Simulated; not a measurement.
A self-consistent single point of CsAu (P4mm, 2 atoms in the cell) with the unnamed code

Method: LDA (PW92), default PAW files made with PBE (plane waves; the unnamed code).

This input was run:

Unnamed-code input:
```yaml
# CsAu
crystal:
  lattice:
    - [4.30426400, 0.00000000, 0.00000000]
    - [0.00000000, 4.30426400, 0.00000000]
    - [0.00000000, 0.00000000, 4.30426400]
  atoms:
    - { symbol: Cs, position: [0.00000000, 0.00000000, 0.01161600] }
    - { symbol: Au, position: [0.50000000, 0.50000000, 0.50000000] }
basis:
  ecutwfc: 420.0
kpoints:
  mp_grid:
    grid: [6, 6, 6]
hamiltonian:
  xc: lda
  pseudopotentials:
    kind: paw
scf:
  occupations:
    method: fermi_dirac
    width: 0.02
output:
  forces: true
  eigenvalues: true
  stress: true
```

Output (repeated stretches shortened):

```
WARN dft: RAYON_NUM_THREADS=1 ignored (pool sized by the plan → 1); use --threads N
Pseudopotentials: kind: paw
Pseudopotential: Cs, paw, valence charge 9
Pseudopotential: Au, paw, valence charge 19
Crystal: 2 atoms, lattice volume = 79.744 Å³
Basis set: ecut = 420 eV, 1551 PW (Γ)
Bands: 18, of which v1, the nominal top of the filled ones, is band 14 counted from 1 (13 counted from 0)
Symmetry: 8 space group operations
Space group: P4mm (ITA 99), of the structure as read, at distance tolerance 4.3e-5 Å
k-points: 40 of 216 (time reversal used)
PAW frozen core: Cs, regenerated for the run's functional, and the local potential with it
PAW frozen core: Au, regenerated for the run's functional, and the local potential with it
Initial density: superposition of atomic densities (neutral atoms: chi_scale 0, normalization atom), corrected by the library's trained network
Initial wavefunctions: pseudopotential atomic-orbital guess
Eigensolver: davidson
Functional: x = slater, c = lda
SCF iter   1: F=—  HF=-18370.073082 eV  |F-HF|=—  |Δ(HF+E_count)|=         —  Δρ=3.61e-3  dr2=1.06e-2  ethr=1.77e-3  ⟨swp⟩=6.3  Hψ=3762  notcnv=0
all-band conjugate gradients solve this SCF's bands
preconditioner: auto → Resta (q_TF=auto, 2.292 Å⁻¹)
SCF iter   2: F=—  HF=-18370.071452 eV  |F-HF|=—  |Δ(HF+E_count)|=   1.63e-3  Δρ=1.82e-3  dr2=1.90e-3  ethr=3.79e-5  ⟨swp⟩=2.1  Hψ=1445  notcnv=0
SCF iter   3: F=—  HF=-18370.070986 eV  |F-HF|=—  |Δ(HF+E_count)|=   4.66e-4  Δρ=4.65e-4  dr2=2.03e-4  ethr=6.78e-6  ⟨swp⟩=2.1  Hψ=1282  notcnv=0
SCF iter   4: F=—  HF=-18370.070976 eV  |F-HF|=—  |Δ(HF+E_count)|=   1.00e-5  Δρ=1.26e-4  dr2=1.34e-5  ethr=7.25e-7  ⟨swp⟩=2.1  Hψ=942  notcnv=0
SCF iter   5: F=—  HF=-18370.070980 eV  |F-HF|=—  |Δ(HF+E_count)|=   3.62e-6  Δρ=2.56e-5  dr2=6.83e-7  ethr=4.79e-8  ⟨swp⟩=2.4  Hψ=1133  notcnv=0
SCF iter   6: F=-18370.070980 eV  HF=-18370.070980 eV  |F-HF|=7.72e-9  |Δ(HF+E_count)|=   3.07e-8  Δρ=5.68e-6  dr2=2.75e-8  ethr=3.57e-10  ⟨swp⟩=6.0  Hψ=3351  notcnv=0
SCF 1 converged in 6 iterations: F = -18370.070980 eV  dr2 = 2.75e-8
SCF converged after 6 iterations
Free energy (F): -18370.070980 eV
Harris-Foulkes:  -18370.070980 eV  (|F-HF|=7.72e-9)
Internal energy: -18370.070980 eV  (E = F + TS)
E sigma→0 (E₀):  -18370.070980 eV
Fermi energy:    6.763627 eV
--- Per-component energies (eV) ---
  E_band       = -474.511123
  E_kinetic    = 750.334730
  E_local      = -3359.688383  (includes V_loc(G=0)·N_el)
  E_nonlocal   = 113.359046
  E_hartree    = 1407.610360
  E_xc         = -398.716375
  E_vxc        = -400.568327  (∫ρ·V_xc dr)
  E_paw        = -14327.430997  (= ΣΔE_a)
  E_vpaw       = -393.161863  (= ΣTr[D̂ρ^β])
  E_aug_tail   = 0.001301  (compensation charges beyond the density's cutoff)
  E_ewald      = -2556.333937
  E_core_change = 0.793274  (= ΣΔE_core)
  E_smearing   = -0.000000  (= −TS)
  E_closure    = 0.000000  (closes the sum)
  Σ components = -18370.070980   (vs F -18370.070980, Δ=0.00e0)
--- Forces (eV/Å), atoms counted from 1 ---
  atom   1  Cs    -0.00000000     0.00000000    -0.02468273
  atom   2  Au     0.00000000     0.00000000     0.02465475
  max |Σ_I F_I| component: 2.80e-5 eV/Å
--- Stress (GPa, compression-positive) ---
       -2.387004       0.000000      -0.000000
        0.000000      -2.387004       0.000000
       -0.000000       0.000000      -2.388585
  P = ⅓ Tr σ = -2.3875 GPa (-23.875 kbar)
  The stress holds the Pulay correction. Without it, at fixed plane waves, as pw.x and ABINIT print it: P = -2.3932 GPa
--- Band table (eV; the first three rows and the last of 40) ---
  k-point 0: bands = ["-97.2806", "-48.6033", "-48.6033", "-48.6031", "-15.0510", "-1.5564", "-1.5561", "-1.5561", "3.3372", "3.9651", "3.9666", "4.3540", "4.3550", "4.3550", "10.3302", "10.3387", "12.6844", "12.6844"]
  k-point 1: bands = ["-97.2806", "-48.6033", "-48.6033", "-48.6032", "-15.0390", "-1.7811", "-1.5444", "-1.5444", "3.7061", "3.9880", "4.0713", "4.3571", "4.3571", "4.3613", "9.9893", "10.3382", "11.9918", "11.9918"]
  k-point 2: bands = ["-97.2806", "-48.6034", "-48.6033", "-48.6033", "-15.0148", "-2.1727", "-1.5207", "-1.5207", "4.0348", "4.2216", "4.3639", "4.3639", "4.3761", "4.6552", "8.3740", "10.3369", "11.1352", "11.1352"]
  k-point 39: bands = ["-97.2806", "-48.6037", "-48.6037", "-48.6035", "-14.9153", "-2.0589", "-2.0589", "-2.0588", "4.3644", "4.3645", "4.3645", "4.5772", "4.5775", "6.3066", "7.9554", "7.9554", "7.9583", "15.0446"]
```

The run converged in 6 iterations.

The starting cell comes from a database of computed structures (which also holds hypothetical and non-ambient phases and stackings), without a prior relaxation at this level. Its lattice was rescaled by up to half a per cent. One atom was moved a little off its site on purpose. Spin-orbit coupling is off. The unnamed code's pressure includes its estimate of the finite-basis (Pulay) stress.
